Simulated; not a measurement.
ZnSiP2, response to strain

Start from ZnSiP$_{2}$ in the chalcopyrite structure (space group I-42d, No. 122; a = 5.306 Å, c = 10.380 Å). Axes: x, y, z lie along a, b, c of the conventional cell.

Strains are applied to the cell and any free atomic positions relax.

All numbers come from LDA, no spin-orbit coupling.

Notes on the quantities. pressure: mean of the normal stresses, compression positive.

```json
[
 {"variant": "base", "shortest interatomic distance": "4.237 bohr", "pressure": "0.00 GPa", "band gap": "1.11 eV", "electron mass": "1.5 mₑ along c, 0.24 mₑ across (at Γ)", "gap character": "direct at Γ"},
 {"variant": "uniaxial strain ε_xx = −3.00 %", "shortest interatomic distance": "4.198 bohr", "pressure": "3.16 GPa", "band gap": "0.99 eV", "electron mass": "0.72 mₑ along x, 0.24 mₑ across (off the special points)", "gap character": "indirect, Γ → X–F₂ (33 % along)"},
 {"variant": "uniaxial strain ε_xx = −2.25 %", "shortest interatomic distance": "4.207 bohr", "pressure": "2.32 GPa", "band gap": "1.07 eV", "electron mass": "0.70 mₑ along x, 0.24 mₑ across (off the special points)", "gap character": "indirect, Γ → X–F₂ (33 % along)"},
 {"variant": "uniaxial strain ε_xx = −1.50 %", "shortest interatomic distance": "4.217 bohr", "pressure": "1.52 GPa", "band gap": "1.11 eV", "electron mass": "0.67 mₑ along x, 0.25 mₑ along y, 0.24 mₑ along z (off the special points)", "gap character": "–"},
 {"variant": "uniaxial strain ε_xx = −0.75 %", "shortest interatomic distance": "4.227 bohr", "pressure": "0.74 GPa", "band gap": "1.12 eV", "electron mass": "1.5 mₑ along z, 0.24 mₑ across (at Γ)", "gap character": "direct at Γ"}
]
```

Effective masses come from finite differences of ±0.01 Å⁻¹. No phonon test of stability was made. Labels are those of the standard path for the cell's own space group.
